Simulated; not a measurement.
The starting structures come from a database of crystals and need not be the phases stable at ambient conditions.

 Where the default PAW files enter, the runs use the earlier of the program's two default sets.

The decay constant κ of evanescent states in the gap governs leakage through a thin film.

Here is the system:

```yaml
crystal:
  lattice:
    - [6.37269, 0.00000, 0.00000]
    - [3.18634, 7.10354, 0.00000]
    - [3.18634, -1.42926, 2.84781]
  atoms:
    - { symbol: Al, position: [0.00000, 0.00000, 0.00000] }
    - { symbol: In, position: [0.00000, 0.50000, 0.50000] }
    - { symbol: Sb, position: [0.76663, 0.23337, 0.73337] }
    - { symbol: Sb, position: [0.73337, 0.76663, 0.26663] }
```

Space group of this cell: P-4m2. The cell is taken as given.

Transport runs along the normal of the first two printed cell vectors, the (111) plane of the conventional cell.

No gap correction and no spin-orbit coupling; mid-gap values are interpolated between computed energies.

Task: Give the band gap and the smallest decay constant κ at mid-gap that r2SCAN yields.

Result: Gap 0.94 eV on a 10×10×10 mesh; κ = 0.059 1/Å, at the zone centre.
